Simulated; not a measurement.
## Formation energy of V_Zr in Zr (hcp, P6₃/mmc): levels of theory

Consider the formation energy of V_Zr in Zr (hcp, P6₃/mmc). Reaction: 35 Zr (hcp) → cell A.

A: a supercell of 36 sites of Zr (hcp, P6₃/mmc) with one empty Zr site amid 12 Zr; spin state with PBE: run without spin.

Method: PAW, neutral cells at 0 K with nuclei at rest, on structures from PBE. The program runs with its PAW set soft_1. Other levels take these structures. The lattices are those relaxed with PBE, so at other levels the solids can be strained, which adds to the spread. Larger cells are relaxed from a start prepared with the learned potential CHGNet, on a coarser mesh till forces fall under 0.03 eV/Å, which some starts already meet. A dispersion term (D3(BJ), or D4 for r2SCAN) was computed beside these levels and is taken off wherever the name lacks it. Space groups of crystals are read within 0.01 Å. Mesh and cell size may move defect energies by 0.1 eV or more. Cell A has symmetry P-6m2 within 0.02 Å and got no random move, so less symmetric positions, which may lie lower, weren't tried.

```
Functional  value (eV)
----------  ----------
PBE               2.11
PBE+D3(BJ)        2.63
LDA               2.51
PBEsol            2.40
RPBE              1.96
r2SCAN+D4   (withheld)
```

Problem. What belongs in the gaps?

Solution. 
- r2SCAN+D4, value (eV): 2.37

The levels shown span 0.67 eV, from RPBE (1.96) to PBE+D3(BJ) (2.63).

Rough cost of one single point on Zr (hcp), against PBEsol's on the same shared machine and with each level's own mesh and cutoff: r2SCAN about 2 times.
